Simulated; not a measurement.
Band offset of MgTe/CdTe (001) on CdTe by the potential line-up, from a (001) superlattice of 6 double layers of MgTe and 6 of CdTe (both in the zinc blende type), in-plane lattice that of CdTe; the cell holds Mg6Te12Cd6 (MgTe held in this type, which need not be the stable form). Offsets are the edge of CdTe less that of MgTe.

Levels used, each named beside its values: PBE (plane waves to 420 eV, PAW); HSE06 (plane waves to 420 eV, PAW); HSE06 with spin-orbit coupling (plane waves to 420 eV, PAW). Geometries and values that name no level are of the first. Values not marked SOC have no spin–orbit coupling. Its k-point mesh 5×5×1, Fermi–Dirac width 0.01 eV. HSE06 ran on meshes of its own (4×4×1, 4×4×3); its edges and gaps are taken over the mesh and over extra points off it, mostly where PBE has its edges.

```csv
quantity (eV),MgTe,CdTe
valence edge over the bulk's mean potential (HSE06),-0.938,-0.650
conduction edge over the same (HSE06),2.107,0.772
```

In the superlattice the mean electrostatic potential energy in CdTe lies +0.259 eV against that in MgTe (PBE).

Question: Work out the offsets and the type of alignment.

Answer: Valence: -0.650 − (-0.938) + (+0.259) = +0.55 eV. Conduction: 0.772 − (2.107) + (+0.259) = -1.08 eV. The junction is type I (straddling).
